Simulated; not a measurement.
Coverage and cell size: N on the 1x1 (111) surface of fcc Ni, ferromagnetic, one adsorbate a cell, in each cell the lowest of the starts that converged. Energies against ½ N2(g), without dispersion, zero-point or thermal terms; small cells hold the layer to their symmetry. A negative adsorption energy means that the adsorbate is more stable on the surface than in its reference.

These are PBE (plane waves to 420 eV, PAW) values and carry that method's errors.

```tsv
area an adsorbate, end state	atoms	E_ads (eV)	height (Å)	Δ work function (eV)	rough cost
5 Å², bonded to 3 Ni	5	(withheld)	1.10	2.38	roughly 10 core-minutes
11 Å², bonded to 3 Ni	9	(withheld)	1.03	1.24	about 10 core-minutes (a rough figure)
21 Å², bonded to 3 Ni	17	-0.10	1.01	0.59	roughly 24 core-minutes
```

Task: What belongs in the gaps?

Result: 
- 5 Å², bonded to 3 Ni, E_ads (eV): 1.45
- 11 Å², bonded to 3 Ni, E_ads (eV): 0.46
